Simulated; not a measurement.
**ZrSe2: response to strain**

Consider ZrSe2 in the CdI2 type structure (space group P-3m1, No. 164; a = 3.6599 Å, c = 5.8413 Å; layered, stacked along the Cartesian z axis; relaxed with 0.1 eV smearing). Axes: x lies along a and z along c of the hexagonal cell.

Strains are applied to the cell and any free atomic positions relax.

Level of theory: Kohn–Sham DFT with the PBEsol-D3(BJ) functional, run with PAW and 420 eV plane waves, no SOC.

Candidates:
(a) uniaxial strain ε_xx = +3.50 %
(b) isotropic strain +1.47 %
(c) uniaxial strain ε_xx = −0.77 %

Notes on the quantities. energy relative to the base: free energy F.

Q: Order them by energy relative to the base, lowest first.

A: (c) uniaxial strain ε_xx = −0.77 % (+0.5 meV/atom), (b) isotropic strain +1.47 % (+6.1 meV/atom), (a) uniaxial strain ε_xx = +3.50 % (+9.5 meV/atom)

Stability against distortions was not tested. All final runs are without spin polarisation.
